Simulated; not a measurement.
# Effect of isotropic strain −2.00 % on PtS2

Take PtS$_{2}$ in the CdI2 type structure (space group P-3m1, No. 164; a = 3.5595 Å, c = 4.3825 Å; layered; relaxed with 0.1 eV smearing) as the base.

It is then changed as follows: every lattice vector is shortened by 2.00 %, atoms relaxed at fixed cell.

Method: PBEsol-D3(BJ) (plane waves to 420 eV, PAW, no SOC). k-mesh 19×19×13 (Γ-centred); smearing 0.1 eV (Fermi–Dirac).

| quantity | base | changed | shift |
|---|---|---|---|
| volume per atom | 16.03 Å³ | 15.09 Å³ | -0.94 Å³ |
| space group | P-3m1 (No. 164) | P-3m1 (No. 164) | – |
| shortest interatomic distance | 2.374 Å | 2.351 Å | -0.023 Å |
| energy relative to the base (free energy F) | 0 meV/atom | +21 meV/atom | +21 meV/atom |
| pressure (mean of the normal stresses, compression positive) | 0.0 GPa | 7.4 GPa | +7.4 GPa |
| band gap | zero | zero | – |
| largest internal atomic displacement | – | 0.048 Å | – |

Whether these cells are dynamically stable was not tested. All final runs are without spin polarisation. This level pulls the layers of PtS2 much closer together than measured: the relaxation began at c = 5.04 Å, near the measured value, and ended at 4.38 Å. Real PtS2 is a semiconductor; the zero gap, the pressure and the energy shift here belong to the overbound cell.

The program is an electronic-structure code.
